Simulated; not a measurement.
Effect of Se → As on CdSe

The parent structure is CdSe in the zinc blende structure (space group F-43m, No. 216; a = 6.196 Å).

Now apply this change: every Se is replaced by As, then cell and atoms are relaxed.

Computed with PBE (plane waves to 420 eV, PAW, no spin-orbit coupling). k-mesh 13×13×13 (Γ-centred); smearing 0.05 eV (Fermi–Dirac), for the changed cell.

```tsv
quantity	base	changed	shift
volume per atom	29.74 Å³	28.84 Å³	-0.90 Å³
density	5.34 g/cm³	5.39 g/cm³	+0.05 g/cm³
lattice parameter a	6.196 Å	6.133 Å	-0.063 Å
space group	F-43m (No. 216)	F-43m (No. 216)	–
shortest interatomic distance	2.683 Å	2.656 Å	-0.027 Å
band gap	0.49 eV	zero	–
```

Cost of the whole job for the changed cell (relaxation, final SCF and bands): roughly 50 core-seconds.

No phonon test of stability was made. As relaxed here, CdAs is a hypothetical phase, not in the database extracts checked. The final runs are not spin-polarised. An odd electron count without spin: CdAs.

The program is a quantum-chemistry and plane-wave code.
